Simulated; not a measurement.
Response to strain in BaTe

Base system: BaTe in the rock salt structure (space group Fm-3m, No. 225; a = 6.941 Å). Axes: x, y, z lie along the cube axes.

Strains are applied to the cell and any free atomic positions relax; under biaxial strain the out-of-plane vector relaxes too.

Computed with PBEsol (PAW; 420 eV plane waves; spin-orbit coupling left out).

```json
[
 {"biaxial strain, plane normal [111], relaxed out of plane (%)": "0", "out-of-plane strain (%)": "0.00"},
 {"biaxial strain, plane normal [111], relaxed out of plane (%)": "0.42", "out-of-plane strain (%)": "?"},
 {"biaxial strain, plane normal [111], relaxed out of plane (%)": "0.83", "out-of-plane strain (%)": "-0.88"},
 {"biaxial strain, plane normal [111], relaxed out of plane (%)": "1.25", "out-of-plane strain (%)": "-1.33"},
 {"biaxial strain, plane normal [111], relaxed out of plane (%)": "1.67", "out-of-plane strain (%)": "-1.79"},
 {"biaxial strain, plane normal [111], relaxed out of plane (%)": "2.08", "out-of-plane strain (%)": "-2.24"},
 {"biaxial strain, plane normal [111], relaxed out of plane (%)": "2.5", "out-of-plane strain (%)": "-2.70"}
]
```

Task: Fit ε⊥ = −νε + γε² (strains in %) to the rows shown and predict the withheld row.

Result: Least squares on the printed values gives ν = 1.05 (the biaxial Poisson response) and γ = -0.012 (largest residual 0.00 %); this predicts -0.44 %, and the run gives -0.44 %, in agreement.

Whether these cells are dynamically stable was not tested.
